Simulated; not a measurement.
Surface energy of the (110) surface of rock-salt ZrC in its 1x1 cell (cut with top plane C + Zr, bottom plane C + Zr), outermost plane spacing 1.66 Å in the ideal cut, worked from total energies, which count from the potentials' own zero.

Level of theory: PBEsol, at the PBE geometry (plane waves to 420 eV, PAW).

Model: 14-atom slab, C7Zr7, 10.0 Å thick at the start (thin: gaps and levels are the slab's own), 11x8x1 mesh, Fermi-Dirac 0.1 eV, dipole correction, single point; on the structure that PBE left under its start's symmetry; no spin, no spin-orbit, no U.

```tsv
quantity	value
slab, C7Zr7	-30633.2866 eV
bulk cell, CZr, on the slab's in-plane mesh	-4377.1611 eV
area of one face	15.679 Å²
```

**Question.** What surface energy follows, as the mean over the slab's two faces?

**Answer.** the slab holds N = 7 bulk cells, so E(slab) − N·E(bulk) = 6.841 eV. Divided by 2A = 31.36 Å² this is 218.2 meV/Å², and with 1 eV/Å² = 16.02 J/m², γ = 3.50 J/m².
